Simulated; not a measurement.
# A short convergence ladder for Cr (P6_3/mmc, 2 atoms in the cell)

```
Cr
1.0
    2.43626     0.00000     0.00000
   -1.21813     2.10986     0.00000
    0.00000     0.00000     4.46821
Cr
2
Direct
  0.33333   0.66667   0.25000
  0.66667   0.33333   0.75000
```

Base method: LDA (PW92), default PAW files made with PBE (plane waves).

Base settings: basis.ecutwfc = 420 eV; kpoints.mp_grid.grid = 15 15 8; hamiltonian.xc = lda; hamiltonian.pseudopotentials = {kind: paw} (the program's default PAW files); scf.occupations.method = gaussian; scf.occupations.width = 0.1 eV.

**Zone-centre phonons against the cutoff**

In this ladder: phonons.method = dfpt.

The mesh stays at the base's, so the ladder's end is converged at best in this setting alone.

Frequencies are those of the unrelaxed cell, without the LO-TO term of polar crystals.

Only quantities that move along the ladder and can be compared are tabulated.

```tsv
basis.ecutwfc	highest zone-centre frequency (cm⁻¹)
210 eV	0.0
250 eV	372.6
295 eV	367.9
355 eV	338.4
420 eV	341.6
505 eV	341.8
630 eV	341.7
```

The 0.0 at 210 eV is the zero of the acoustic modes: no optical mode has a real, non-zero frequency there, an artefact of the far too low cutoff.

Coarsest basis.ecutwfc that holds the highest zone-centre frequency within 5 cm⁻¹ of the last step, with all finer ones: 355 eV; the step before is off by 26 cm⁻¹.

On the base run: the starting cell comes from a database of computed structures (which also holds hypothetical and non-ambient phases and stackings), without a prior relaxation at this level. Its lattice was rescaled by up to half a per cent. Chromium's stable phase is bcc; this hcp cell is a hypothetical one. Spin polarisation is off. In the base run, with a pressure of about -7 GPa the cell is away from its equilibrium volume at this level.

Keys are those of the program.
